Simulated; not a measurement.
Start from BaBrF in the PbFCl type structure (space group P4/nmm, No. 129; a = 4.493 Å, c = 7.495 Å; a model cell).

(Cell as relaxed with PBE-D3(BJ).)

Levels (PAW): PBE-D3(BJ) (420 eV, without spin-orbit coupling); PBEsol-D3(BJ) (420 eV, no spin-orbit coupling).

Each level relaxes its own structure.

```
base                 PBE-D3(BJ)  PBEsol-D3(BJ)
-------------------  ----------  -------------
volume per atom        25.22 Å³       23.62 Å³
lattice parameter a     4.493 Å        4.409 Å
band gap                4.81 eV        4.59 eV
```

It is then changed as follows: only half of the six-atom PbFCl layer (one Ba, one Br, one F) is kept in each cell, the next such half layer is shifted by [0, 1/2] in units of the in-plane vectors (start Amm2), and the cell is relaxed. This hypothetical structure is no restacking of intact layers: F ends with two near Ba neighbours instead of four, and the volume per atom grows to 35.69 Å³ (PBE-D3(BJ)) and 33.36 Å³ (PBEsol-D3(BJ)). The energy below is thus the cost of breaking up the layers, not of sliding them.

```tsv
quantity	PBE-D3(BJ)	PBEsol-D3(BJ)
shortest interatomic distance	2.428 Å	2.398 Å
gap character (in this cell's own zone, which can be folded)	indirect, Y → Γ	indirect, Γ–Y (67 % along) → Γ
energy relative to the base (σ→0)	+0.276 eV/atom	+0.336 eV/atom
```

PBE-D3(BJ)'s shortest interatomic distance lies 0.030 Å above PBEsol-D3(BJ)'s (1.3 %); both give an indirect gap with the conduction-band minimum at Γ, but place the valence-band maximum at different k-points; PBE-D3(BJ)'s energy relative to the base lies 0.0598 eV/atom below PBEsol-D3(BJ)'s. Neither level is exact; PBEsol-D3(BJ) is the comparison here, not a measurement.

Whether these cells are dynamically stable was not tested. k-point labels follow each cell's own Brillouin zone.
